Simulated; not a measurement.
SrTiO3, response to strain

Take SrTiO₃ in the cubic perovskite structure (space group Pm-3m, No. 221) as the base.

```xyz
5
Lattice="3.8911 0.0000 0.0000 0.0000 3.8911 0.0000 0.0000 0.0000 3.8911" Properties=species:S:1:pos:R:3 pbc="T T T"
Sr     0.0000     0.0000     0.0000
Ti     1.9456     1.9456     1.9456
O      1.9456     0.0000     1.9456
O      0.0000     1.9456     1.9456
O      1.9456     1.9456     0.0000
```

Cartesian axes are those of the cell as printed.

Strains are applied to the cell and any free atomic positions relax.

Level of theory: PBEsol, PAW, cutoff 420 eV, spin-orbit coupling left out.

Candidates:
(a) uniaxial strain ε_zz = −3.00 %
(b) uniaxial strain ε_zz = −1.20 %
(c) uniaxial strain ε_zz = −0.60 %
(d) uniaxial strain ε_zz = −1.80 %
(e) uniaxial strain ε_zz = −2.40 %

Notes on the quantities. energy relative to the base: free energy F.

### Question
Order them by energy relative to the base, highest first.

### Answer
(a) uniaxial strain ε_zz = −3.00 % (+13 meV/atom), (e) uniaxial strain ε_zz = −2.40 % (+8.1 meV/atom), (d) uniaxial strain ε_zz = −1.80 % (+4.4 meV/atom), (b) uniaxial strain ε_zz = −1.20 % (+1.9 meV/atom), (c) uniaxial strain ε_zz = −0.60 % (+0.5 meV/atom)

Stability against distortions was not tested. All final runs are without spin polarisation. Many cubic perovskites are stable only at high temperature; tilts and polar distortions were not tested.
